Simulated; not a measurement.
Take Ba in the bcc (W type) structure (space group Im-3m, No. 229; a = 5.024 Å; relaxed with 0.1 eV smearing) as the base. Axes: x, y, z lie along the cube axes.

The values are results of PBE/PAW, no spin-orbit coupling, not measurements.

Now apply this change: an isotropic linear strain of −2.00 %; the atoms relax in the strained cell.

Task: Predict the stress tensor and what it implies for the stiffness.

Result: Stress of the strained cell less that of the base (GPa, compression positive):
```
    0.6     0.0     0.0
    0.0     0.6     0.0
    0.0     0.0     0.6
```

Then B = −ΔP/(ΔV/V₀) with ΔV/V₀ = -0.0588 gives secant stiffness values (nonlinear terms included at this strain): B ≈ 9.7 GPa.

As a check, the harmonic strain energy −½ V₀ Δσ:ε is 6.8 meV/atom; the computed energy rise is 6.4 meV/atom.

No phonon test of stability was made.
